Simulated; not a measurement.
Adsorption energy and surface dipole of F on the 1x1 (0001) surface of TiB2 (cut with top plane 2 B), one in a 2x2 cell, started at the site 'top B', worked from the runs' numbers; total energies count from the potentials' own zero.

Method: RPBE, at the PBE geometry (plane waves to 420 eV, PAW).

Set-up: 45 atoms, 9.5 Å thick at the start under the adsorbate (thin: gaps and levels are the slab's own); mesh 5x5x1; 0.1 eV smearing; dipole correction on; single point; on the structure that PBE left under its start's symmetry; no spin, no spin-orbit, no U, no dispersion correction. At the end it is bonded to B. In PBE it is, or lies within 0.03 eV of, the lowest of the starts that converged; the order may differ at this level.

| quantity | value |
|---|---|
| slab with the adsorbate | -35909.796 eV |
| clean slab, same cell and mesh | -35098.940 eV |
| reference, ½ F2(g) | -807.793 eV |
| area of the cell | 31.85 Å² |
| change of the step from the bottom to the top vacuum level | 0.359 eV |

### Question
What is the adsorption energy against this reference?

### Answer
E(slab + adsorbate) − E(slab) − E(reference) = -3.06 eV, so in this state the adsorbate is more stable than in the reference, at a coverage of 3.14 a nm².

### Question
What dipole does adsorption add to the slab along the outward normal (Helmholtz relation, ε₀ = 0.005526 e/(V·Å))?

### Answer
p = −ε₀·A·ΔV = -0.063 e·Å = -0.30 D; its negative end points to the vacuum, which raises the vacuum level.
